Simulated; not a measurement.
Abridged output:

```
Relaxation: its limit of steps is 50 (relax.max_steps)
Pseudopotential: B, paw, valence charge 3
Pseudopotential: N, paw, valence charge 5
Crystal: 2 atoms, lattice volume = 12.144 Å³
Basis set: ecut = 420 eV, 259 PW (Γ), exchange–correlation on 36×36×36 points (8 copies of the dense FFT grid, shifted against one another)
Bands: 8, of which v1, the nominal top of the filled ones, is band 4 counted from 1 (3 counted from 0)
Symmetry: 8 space group operations
k-points: 349 of 4096 (time reversal used)
Functional: x = pbe(κ = 0.804, μ = 0.2195149727645171), c = pbe(β = 0.06672455060314922)
SCF iter   1: F=—  HF=-542.264352 eV  |F-HF|=—  |Δ(HF+E_count)|=         —  Δρ=1.76e-3  dr2=2.17e-4  ethr=1.77e-3  ⟨swp⟩=4.3  Hψ=17699  notcnv=0
SCF iter   2: F=—  HF=-542.264441 eV  |F-HF|=—  |Δ(HF+E_count)|=   8.89e-5  Δρ=8.84e-4  dr2=2.83e-5  ethr=2.71e-6  ⟨swp⟩=2.3  Hψ=6919  notcnv=0
SCF 1 converged in 7 iterations: F = -542.264489 eV  dr2 = 3.31e-12
relax step   1: F+E_penalty+E_count = -542.26448902 eV  Δ(F+E_penalty+E_count) = +0.000e0 eV  max|allowed force component| = 2.498e-16 eV/Å  Δτ_max = 0.0000 Å  (7 SCF iters, accepted)
SCF converged after 7 iterations
Free energy (F): -542.264489 eV
Internal energy: -542.264489 eV  (E = F + TS)
E sigma→0 (E₀):  -542.264489 eV
Fermi energy:    12.955116 eV
--- Forces (eV/Å), atoms counted from 1 ---
  atom   1  B      0.00000000     0.00000000     0.00000000
  atom   2  N     -0.00000000     0.00000000    -0.00000000
--- Stress (GPa, compression-positive) ---
       -3.029060       0.000000      -0.000000
       -0.000000      -3.029060       0.000000
       -0.000000       0.000000     -15.209307
  P = ⅓ Tr σ = -7.0891 GPa (-70.891 kbar)
--- Relaxed structure (1 steps of the walk, 1 accepted, 0 SCFs on fresh bases) ---
  atoms:
    - { symbol: B, position: [0.0, 0.0, 0.0] }
    - { symbol: N, position: [0.25, 0.25, 0.25] }
```

Problem. What was computed, and what are the main results?

Solution. BN, 2 atoms in the cell, with plane-wave PAW DFT at the PBE level (420 eV), no spin-orbit coupling. The last SCF converged to F = -542.264489 eV, or -271.1322 eV per atom, at a pressure of -7.09 GPa. The total energy compares only with runs of the same code, potentials and settings.

The cells carry an imposed strain or load. Whether these cells are dynamically stable was not tested. The cell was made from BN in the zinc blende structure (space group F-43m, No. 216) by this change: uniaxial strain ε_zz = +2.00 %.

Keys are those of the program.
